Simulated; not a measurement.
# Y: energy against strain

Y (hcp, P6_3/mmc, 32.941 Å³/atom at rest, c along z) under a strain ε along a direction in the basal plane (axis x), the other axes held. PBE in a plane-wave DFT program (PAW, default set), 420 eV, 18×18×10 Γ-centred mesh, Fermi-Dirac smearing 0.10 eV; ions are relaxed within the symmetry of each cell.

Here s stands for strain and y for E less E0.

| strain (%) | E less E0 (meV/atom) |
|---|---|
| -1.50 | 1.76 |
| -1.00 | 0.78 |
| -0.50 | 0.19 |
| 0.00 | 0.00 |
| 0.50 | 0.20 |
| 1.00 | 0.78 |
| 1.50 | 1.73 |
| 3.00 | ? |

Task: Fit y against s with a parabola, and predict the withheld value at s = 3.00.

Result: Least squares gives y = 0.002 - 0.0057·s + 0.7752·s². Residuals (row less fit): 0.005, -0.003, -0.009, -0.002, 0.007, 0.009, -0.008; standard error 0.009 (degrees of freedom: 4). Twice the quadratic coefficient over the volume, 2 × 0.7752 meV × 10⁴ × 0.1602 / 32.941 Å³, is the elastic constant C11 = 75 ± 0.4 GPa. At the withheld row, y = 0.002 - 0.0057 × 3.0 + 0.7752 × 3.0² = 6.962 meV/atom. The calculation gives 6.73 meV/atom, 0.232 meV/atom below the prediction (3.4 % of the range of y in the table). The row lies outside the fitted rows, so this is an extrapolation. From the scatter of the fitted rows alone, a prediction at this place has a standard error of 0.033 meV/atom, so the miss is 7.0 times that.

One order more, fitted to all 13 runs of the series, follows each within 0.01, so the miss is the next term of a smooth law. In a metal these values are sensitive to mesh and smearing; energies are taken to zero smearing, stresses follow the free energy. Rows are the converged runs of the series near zero and its far end; series whose fitted rows scatter by over a few per cent of the range, as at a crossing or softening among them, aren't shown in this form. Most that stay on the fit to the last digits aren't either.
